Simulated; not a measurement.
Diamond (C, symmetry lowered to Imma by the stress), PBE, rigid bands: Condition of this run: uniaxial stress along [110] of 11 GPa (compression positive) (the target of the relaxation). band gap 4.08 eV, N_c = 3.74e19 cm⁻³ and N_v = 1.34e19 cm⁻³ at 300 K, conductivity masses along y (a = (-0.01, 1.77, 1.78) Å; b = (1.77, -0.01, 1.78) Å; c = (1.76, 1.76, 0.00) Å) of 0.499 mₑ (electrons) and 0.514 mₑ (holes). Take k_BT = 0.02585 eV.

Q: What built-in voltage has an abrupt junction with N_A = 1e16 and N_D = 1e18 cm⁻³, all dopants ionised?

A: V_bi = E_g/e − (k_BT/e) ln(N_c N_v/(N_A N_D)) = 4.08 − 0.02585 × 10.82 = 3.80 V. It follows the computed gap one for one.

Q: What thermal injection velocity √(2k_BT/πm) limits a ballistic channel along the direction named?

A: 7.62e6 cm/s for electrons and 7.50e6 cm/s for holes, a ratio of √(m_h/m_e) = 1.01, for dilute carriers.

Q: Find the intrinsic carrier density and the intrinsic Fermi level.

A: n_i = √(N_c N_v) exp(−E_g/2k_BT) = 1.2e-15 cm⁻³. The level lies (k_BT/2) ln(N_v/N_c) = -13 meV from mid-gap (positive towards the conduction band). Each 0.1 eV added to the gap lowers n_i by a factor of 6.9.

Rigid, parabolic bands with the computed gap; masses take one relaxation time for all states. Spin-orbit coupling is left out. Geometry: cell and atoms relaxed with PBEsol.
